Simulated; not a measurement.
Worked example: self-consistent single point of YCu2Ge2 (I4/mmm, 5 atoms in the cell) in the unnamed code.

Level of theory: PBEsol with spin-orbit coupling, PAW files made with PBE (plane waves; the unnamed code).

```
Y(CuGe)2
1.0
   -1.99944     1.99944     5.09663
    1.99944    -1.99944     5.09663
    1.99944     1.99944    -5.09663
Y Cu Ge
1 2 2
Direct
  0.00000   0.00000   0.00000
  0.75000   0.25000   0.50000
  0.25000   0.75000   0.50000
  0.61934   0.61934   0.00000
  0.38066   0.38066   0.00000
```

Reference input (self-consistent single point, DFT, PBEsol, plane waves, PAW files made with PBE): basis.ecutwfc = 420 eV; kpoints.mp_grid.grid = 7 7 7; hamiltonian.xc = pbesol; hamiltonian.pseudopotentials = {kind: paw} (the program's default PAW files); scf.occupations.method = fermi_dirac; scf.occupations.width = 0.1 eV. This run's input differs from it in these lines:

Unnamed-code input:
```diff
@@ -20,3 +20,6 @@
     paw: { folder: ./paw }
-    kind: paw
+    kind: paw_fr
+magnetization:
+  noncollinear: true
+  spin_orbit: true
 scf:
```

Log, with long lists cut:

```
SCF iter   1: F=—  HF=-25492.571725 eV  |F-HF|=—  |Δ(HF+E_count)|=         —  Δρ=4.04e-1  dr2=1.16e2  dr2_m=0.00e0 (ungated)  ethr=3.10e-3  |M|=0.00e0 ∫|m|=0.00e0 μB  |m|>n=0.0e0 m-floor=0.0e0 τ_xc=0.0e0  β_m=0.30  ⟨swp⟩=6.7  Hψ=8782  notcnv=0  defer=2
all-band conjugate gradients solve this SCF's bands
preconditioner: auto → Kerker (q_TF=auto, 2.703 Å⁻¹)
spin=Noncollinear: Kerker preconditioning applied to the charge; magnetization (m_x, m_y, m_z) channels mix plain (no charge-response kernel on spin).
   [... lines left out ...]
SCF iter  13: F=—  HF=-25484.128881 eV  |F-HF|=—  |Δ(HF+E_count)|=   4.25e-8  Δρ=1.78e-5  dr2=1.81e-7  dr2_m=0.00e0 (ungated)  ethr=7.12e-10  |M|=0.00e0 ∫|m|=0.00e0 μB  |m|>n=0.0e0 m-floor=0.0e0 τ_xc=0.0e0  β_m=0.67  ⟨swp⟩=2.0  Hψ=3216  notcnv=0
SCF iter  14: F=-25484.128881 eV  HF=-25484.128881 eV  |F-HF|=1.90e-8  |Δ(HF+E_count)|=   4.02e-8  Δρ=4.91e-6  dr2=1.45e-8  dr2_m=0.00e0 (ungated)  ethr=1.30e-10  |M|=0.00e0 ∫|m|=0.00e0 μB  |m|>n=0.0e0 m-floor=0.0e0 τ_xc=0.0e0  ⟨swp⟩=3.0  Hψ=5121  notcnv=0
SCF 1 converged in 14 iterations: F = -25484.128881 eV  dr2 = 1.45e-8
Magnetization: |M| = 0.0000 μB,  M = (+0.0000, +0.0000, +0.0000) μB
Absolute magnetization: 0.0000 μB (∫|m|)
  site 0: m = (+0.0000, +0.0000, +0.0000) μB, |m| = 0.0000 μB  (R = 1.27 Å)
  site 1: m = (+0.0000, +0.0000, +0.0000) μB, |m| = 0.0000 μB  (R = 0.99 Å)
  site 2: m = (+0.0000, +0.0000, +0.0000) μB, |m| = 0.0000 μB  (R = 0.99 Å)
  site 3: m = (+0.0000, +0.0000, +0.0000) μB, |m| = 0.0000 μB  (R = 0.99 Å)
  site 4: m = (+0.0000, +0.0000, +0.0000) μB, |m| = 0.0000 μB  (R = 0.99 Å)
Free energy (F): -25484.128881 eV
Internal energy: -25484.094444 eV  (E = F + TS)
E sigma→0 (E₀):  -25484.111662 eV
Entropy (-TS):   -0.034438 eV (-6.888 meV/atom)
Fermi energy:    13.964757 eV
--- Forces (eV/Å), atoms counted from 1 ---
   [... lines left out ...]
  atom   5  Ge    -0.00000000     0.00000000    -0.10228988
--- Stress (GPa, compression-positive) ---
        0.010161       0.000000      -0.000000
        0.000000       0.010161       0.000000
        0.000000       0.000000       0.183939
  P = ⅓ Tr σ = 0.0681 GPa (0.681 kbar)
  The stress holds the Pulay correction. Without it, at fixed plane waves, as pw.x and ABINIT print it: P = -0.0050 GPa
```

The run converged in 14 iterations. Against the reference run the pressure moves little (0.09 to 0.07 GPa) and the largest force moves little (0.103 to 0.102 eV/Å).

The starting cell comes from a database of computed structures (which also holds hypothetical and non-ambient phases and stackings), without a prior relaxation at this level. Its lattice was rescaled by a random factor within 2.5 % of one. The unnamed code's pressure includes its estimate of the finite-basis (Pulay) stress.

Cost on one core of a shared machine: roughly 2 min.
